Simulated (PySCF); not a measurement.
PySCF 2.14.0, HF/def2-svp: Tl(Cp) ([Tl+].c1cc[cH-]c1), 11 atoms. The geometry is a generated start, not checked to be a minimum at this level.

* **task**: energy
* **method**: hf
* **basis**: def2-svp
* **mol.max_memory**: 7000 MB
* **mf.init_guess**: minao (default)
* **mf.DIIS**: CDIIS (default)
* **mf.diis_space**: 8 (default)
* **mf.conv_tol**: 1e-09 (default)
* **effective core potentials**: those of the basis set, past Kr
* **basis functions (reference run)**: 121

```xyz
11

Tl     1.5511     0.1592    -1.5714
C      0.3775    -1.0480     0.4741
C     -0.6313    -0.9012    -0.5023
C     -0.9089     0.4757    -0.6420
C     -0.0743     1.1807     0.2530
C      0.7199     0.2391     0.9432
H      0.6995    -1.9790     0.9068
H     -1.1967    -1.7044    -0.9467
H     -1.7286     0.8977    -1.1972
H     -0.1537     2.2278     0.4895
H      1.3455     0.4524     1.7930
```

The reference run uses exact four-centre integrals. Single runs; times are not shown.

Settings tried, all else as in the reference:
- COSX exchange (sgx_fit, pjs) with fitted J, mf.with_df.grids_level_i = 1, mf.with_df.grids_level_f = 1
- COSX exchange (sgx_fit, pjs) with fitted J, mf.with_df.grids_level_i = 1, mf.with_df.grids_level_f = 4
- density fitting, auxbasis = def2-universal-jfit
- density fitting
- COSX exchange (sgx_fit, pjs) with fitted J, mf.with_df.grids_level_i = 1, mf.with_df.grids_level_f = 3
- density fitting of J alone, exact K
- COSX exchange (sgx_fit, pjs) with fitted J, mf.with_df.grids_level_i = 1, mf.with_df.grids_level_f = 2 (default)

Question: Sort the settings: which keep to the reference within 1.0 meV/atom in energy, and which don't?

Answer: Within it: COSX exchange (sgx_fit, pjs) with fitted J, mf.with_df.grids_level_i = 1, mf.with_df.grids_level_f = 2 (default); COSX exchange (sgx_fit, pjs) with fitted J, mf.with_df.grids_level_i = 1, mf.with_df.grids_level_f = 4; density fitting of J alone, exact K; COSX exchange (sgx_fit, pjs) with fitted J, mf.with_df.grids_level_i = 1, mf.with_df.grids_level_f = 3; COSX exchange (sgx_fit, pjs) with fitted J, mf.with_df.grids_level_i = 1, mf.with_df.grids_level_f = 1; density fitting. Outside: density fitting, auxbasis = def2-universal-jfit.

| setting | energy against the reference |
|---|---|
| COSX exchange (sgx_fit, pjs) with fitted J, mf.with_df.grids_level_i = 1, mf.with_df.grids_level_f = 2 (default) | −0.16 meV/atom |
| COSX exchange (sgx_fit, pjs) with fitted J, mf.with_df.grids_level_i = 1, mf.with_df.grids_level_f = 4 | −0.18 meV/atom |
| density fitting of J alone, exact K | −0.19 meV/atom |
| COSX exchange (sgx_fit, pjs) with fitted J, mf.with_df.grids_level_i = 1, mf.with_df.grids_level_f = 3 | −0.19 meV/atom |
| COSX exchange (sgx_fit, pjs) with fitted J, mf.with_df.grids_level_i = 1, mf.with_df.grids_level_f = 1 | −0.27 meV/atom |
| density fitting | +0.32 meV/atom |
| density fitting, auxbasis = def2-universal-jfit | +4300 meV/atom |

Total energies are compared; such shifts often cancel in part in energy differences. sgx_fit (COSX, pjs=True) fits J as well, so its difference is the sum of the grid's shift in exchange and the fit's in Coulomb. def2-universal-jfit is made for Coulomb alone and misses functions that exchange needs. Also tried and not ranked: density fitting, auxbasis = def2-universal-jkfit (same energy as a listed run); density fitting, auxbasis = autoaux (refused by the program). The tolerance is a choice made for this comparison.
